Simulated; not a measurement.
Functionals compared on OH on monolayer 1H MoS2, one in a 3x3 cell, started at the site 'over Mo at depth 1.6 Å', in the program (plane waves, PAW). The structure was relaxed with PBE; the other rows are single points on it, each with its references at the same level. Cutoff 420 eV (500 eV for r2SCAN). The points keep PBE's geometry, so the relaxation of a polaron and the settling of charge on one site are left out.

Host crystal: monolayer 1H MoS2, with a band gap (PBE, scalar-relativistic without spin-orbit coupling).

Slab: 29 atoms; k 2x2x1, smearing 0.01 eV, dipole-corrected; 1 atoms held, the rest relaxed; no symmetry held; spin-polarised, ending with about 1.0 μB a cell; orders that need a larger cell were not tried, no spin-orbit, no U, no dispersion correction. At the end it is bonded to S. In PBE it is, or lies within 0.03 eV of, the lowest of the starts that converged. These notes are the PBE run's. RPBE: The program's check for a lower electronic state was not made. r2SCAN: The program's check for a lower electronic state was not made. Adsorption energies are against H2O(g) − ½ H2(g). A negative adsorption energy means that the adsorbate is more stable on the surface than in its reference.

```
functional  adsorption energy (eV)  magnetic moment of the cell (μB)  rough cost of the single point
----------  ----------------------  --------------------------------  ------------------------------
PBE                           2.48                              1.00                               –
RPBE                           ___                              1.00   around 3 core-minutes (rough)
r2SCAN                        2.53                              1.00     very roughly 7 core-minutes
```

Question: What belongs in the gaps?

Answer: 
- RPBE, adsorption energy (eV): 2.59

The program is a code for electronic structure.
